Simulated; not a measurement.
# (Si)3/(GaP)7 zinc blende (110) superlattice on Si

A (110) superlattice of 3 layers of Si and 7 of GaP (both in the zinc blende type), in-plane lattice that of Si; the cell holds Si6Ga7P7.

Level of theory: PBE (plane waves to 420 eV, PAW). Spin–orbit coupling is left out; PBE gaps are too small against experiment. Its k-point mesh 6×5×2, Fermi–Dirac width 0.01 eV.

- period: 19.48 Å
- in-plane lattice vector: 3.869 Å
- strain of bulk GaP held on this lattice, in plane and along the normal: -0.63 and -0.70 %, then +0.36 %
- PBE gap of the superlattice over the mesh and listed points off it: 1.02 eV

```yaml
crystal:
  lattice:
    - [3.86904, 0.00000, 0.00000]
    - [0.00000, 5.46735, 0.00000]
    - [0.00000, 0.00000, 19.47895]
  atoms:
    - { symbol: Si, position: [0.00000, 0.98024, 0.00062] }
    - { symbol: Si, position: [0.50000, 0.22800, 0.99948] }
    - { symbol: Si, position: [0.50000, 0.47038, 0.09914] }
    - { symbol: Si, position: [0.00000, 0.72000, 0.09914] }
    - { symbol: Si, position: [0.00000, 0.98024, 0.19765] }
    - { symbol: Si, position: [0.50000, 0.22800, 0.19880] }
    - { symbol: Ga, position: [0.50000, 0.49893, 0.29659] }
    - { symbol: P, position: [0.00000, 0.75682, 0.29756] }
    - { symbol: Ga, position: [0.00000, 0.01359, 0.39787] }
    - { symbol: P, position: [0.50000, 0.26447, 0.39930] }
    - { symbol: Ga, position: [0.50000, 0.51187, 0.49923] }
    - { symbol: P, position: [0.00000, 0.76327, 0.49837] }
    - { symbol: Ga, position: [0.00000, 0.01203, 0.59914] }
    - { symbol: P, position: [0.50000, 0.26322, 0.59914] }
    - { symbol: Ga, position: [0.50000, 0.51187, 0.69904] }
    - { symbol: P, position: [0.00000, 0.76327, 0.69990] }
    - { symbol: Ga, position: [0.00000, 0.01359, 0.80041] }
    - { symbol: P, position: [0.50000, 0.26447, 0.79898] }
    - { symbol: Ga, position: [0.50000, 0.49893, 0.90168] }
    - { symbol: P, position: [0.00000, 0.75682, 0.90071] }
```
